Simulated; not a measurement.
WTe2 (1×1) on HfS2 (1×1), started at antiparallel, no shift (HfS2 octahedral (1T); WTe2 trigonal-prismatic (1H), a metastable form; facing Te atop S, which symmetry holds and which is mostly a maximum against sliding; layers strained to one cell)

Values marked by level come from PBE+D3(BJ) (plane waves to 420 eV, PAW); PBE+D3(BJ) with spin-orbit coupling (plane waves to 420 eV, PAW); HSE06 (plane waves to 420 eV, PAW). Geometries and values that name no level are of the first. Values not marked SOC have no spin–orbit coupling. Its k-point mesh 9×9×1, Fermi–Dirac width 0.01 eV. HSE06 ran on meshes of its own (9×9×1); its edges and gaps are taken over the mesh and over extra points off it, mostly where PBE has its edges. A dipole correction is on.

- gap between facing atomic planes: 3.66 Å
- step of the vacuum level across the stack (top less bottom): -0.39 eV
- in-plane strain of WTe2 against the same sheet relaxed alone: +3.1 %
- interaction energy of the frozen layers: -19.3 meV/Å²
- interaction energy without the D3 term at this geometry: +3.1 meV/Å²
- PBE gap over the mesh and listed points off it: 0.03 eV, indirect (lowest direct gap 0.73 eV)
- valence and conduction edges under the vacuum level of the lower face: 5.17 and 5.14 eV
- HSE06 gap at the same geometry: 0.26 eV
- PBE+SOC gap at the same geometry: closed or nearly so
- valence and conduction offsets, upper less lower, from the shift of the potential inside the sheets: +1.17 and +0.85 eV
- pair of offsets from the separate layers' vacuum levels: +1.57 and +1.24 eV
- alignment: type II (staggered)

```xyz
6
Lattice="3.6177 0.0000 0.0000 -1.8089 3.1330 0.0000 0.0000 0.0000 27.6200" Properties=species:S:1:pos:R:3 pbc="T T T"
S      1.8089     1.0443     8.7241
Hf     0.0000     0.0000    10.1787
S      0.0000     2.0887    11.6344
Te     0.0000     2.0887    15.2990
W      1.8089     1.0443    17.0808
Te     0.0000     2.0887    18.8631
```
